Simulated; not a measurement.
**CO on the 1x1 (0001) surface of corundum (cut with top plane Al), one in a 1x1 cell, started at the site 'top Al'**

Host crystal: corundum, with a band gap (PBE, scalar-relativistic without spin-orbit coupling).

All values below come from PBE (plane waves to 420 eV, PAW).

Model: 22-atom slab, 6.7 Å thick at the start under the adsorbate (thin: gaps and levels are the slab's own), 6x6x1 mesh, Fermi-Dirac 0.01 eV, dipole correction, 9 atoms held, the rest relaxed; start symmetry kept, larger cells not searched; no spin, no spin-orbit, no U, no dispersion correction. At the end it is bonded to Al. In PBE it is, or lies within 0.03 eV of, the lowest of the starts that converged.

| Item | Value |
|---|---|
| adsorption energy against CO(g) | -431 meV |
| gap of the slab on its k-mesh | 2.05 eV |
| highest filled level below the top vacuum level | 4.60 eV |
| change of the step from the bottom to the top vacuum level, against the clean slab | -1.97 eV |
| energy released by relaxation | 0.12 eV |
| height of the binding atom over the mean of the host atoms within 0.3 Å of the top one | 2.359 Å |
| nearest host atoms of the binding atom | Al at 2.18 Å, O at 2.96 Å, O at 2.96 Å |
| largest move of a host atom | 0.14 Å |
| caution | the clean host was not checked against rearrangement in a larger or rattled cell |
| cost | about 110 core-seconds (a rough figure) |

A negative adsorption energy means that the adsorbate is more stable on the surface than in its reference.
